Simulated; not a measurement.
Starting structure for CO on the 1x1 (10-10) surface of wurtzite ZnO (cut with top plane O + Zn), one in a 2x1 cell, started at the site 'top O'.

Host crystal: wurtzite ZnO, with a band gap (PBE, scalar-relativistic without spin-orbit coupling).

```
CELL_PARAMETERS angstrom
      6.55898     0.00000     0.00000
      0.00000     5.29379     0.00000
      0.00000     0.00000    28.50000
ATOMIC_POSITIONS crystal
  O  0.25000 0.37743 0.33452
  O  0.75000 0.37743 0.33452
  Zn 0.25000 0.03125 0.34633
  Zn 0.75000 0.03125 0.34633
  O  0.00000 0.87215 0.36753
  O  0.50000 0.87215 0.36753
  Zn 0.00000 0.49479 0.36289
  Zn 0.50000 0.49479 0.36289
  O  0.00000 0.37176 0.43285
  O  0.50000 0.37176 0.43285
  Zn 0.00000 0.99599 0.43628
  Zn 0.50000 0.99599 0.43628
  O  0.25000 0.87015 0.46746
  O  0.75000 0.87015 0.46746
  Zn 0.25000 0.49048 0.46515
  Zn 0.75000 0.49048 0.46515
  O  0.25000 0.37015 0.53254
  O  0.75000 0.37015 0.53254
  Zn 0.25000 0.99048 0.53485
  Zn 0.75000 0.99048 0.53485
  O  0.00000 0.87176 0.56715
  O  0.50000 0.87176 0.56715
  Zn 0.00000 0.49599 0.56372
  Zn 0.50000 0.49599 0.56372
  O  0.00000 0.37215 0.63247
  O  0.50000 0.37215 0.63247
  Zn 0.00000 0.99479 0.63711
  Zn 0.50000 0.99479 0.63711
  O  0.25000 0.87743 0.66548
  O  0.75000 0.87743 0.66548
  Zn 0.25000 0.53125 0.65367
  Zn 0.75000 0.53125 0.65367
  C  0.25000 0.87743 0.72724
  O  0.25000 0.87743 0.76759
```

Computed with PBE (plane waves to 420 eV, PAW).

Slab: 34 atoms, 9.4 Å thick at the start under the adsorbate (thin: gaps and levels are the slab's own); k 3x4x1, smearing 0.01 eV, dipole-corrected; 16 atoms held, the rest relaxed; held to the start's symmetry, so lower structures may exist; no spin, no spin-orbit, no U, no dispersion correction. Held atoms (counted from 1): 1, 2, 3, 4, 5, 6, 7, 8, 9, 10, 11, 12, 13, 14, 15, 16.

**Question.** Which atoms move most when this structure relaxes, how far, and what energy is gained?

**Answer.** the energy falls by 2.95 eV. At the end it is bonded to Zn. In PBE it is, or lies within 0.03 eV of, the lowest of the starts that converged. Counted to the nearest periodic image, C33 moves most, by 2.12 Å. Coordinate changes over a fifth of the largest, not reduced to the nearest image along y (Å, atoms counted from 1):

```json
[
 {"atom": "O34", "Δx": "0.00", "Δy": "-3.64", "Δz": "-0.15"},
 {"atom": "C33", "Δx": "0.00", "Δy": "-3.17", "Δz": "-0.03"}
]
```

Path of the relaxation:

```tsv
step	E − E_final (eV)
1	2.948
5	0.558
9	0.214
13	0.090
18	0.060
22	0.049
26	0.013
30	0.000
```
